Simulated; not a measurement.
Given:

```
TiN
1.0
    2.97783     0.00000     0.00000
    0.00000     2.97783     0.00000
    1.48892    -1.48892     2.13168
N Ti
1 1
Direct
  0.00000   0.00000   0.00000
  0.50000   0.50000   0.00000
```

No spin polarisation.

All numbers come from PBE, no SOC, earlier PAW set. Settings: 23×23×23 k-points, 0.1 eV Fermi–Dirac smearing.

**Question.** Predict the band gap and pressure.

**Answer.** 
* **Band gap**: zero
* **Pressure (mean of the normal stresses, compression positive)**: 3.9 GPa

The cells carry an imposed strain or load. Stability against distortions was not tested. All final runs are without spin polarisation. The cell was made from TiN in the rock salt structure (space group Fm-3m, No. 225) by this change: biaxial strain −0.85 %, plane normal [001], relaxed out of plane.
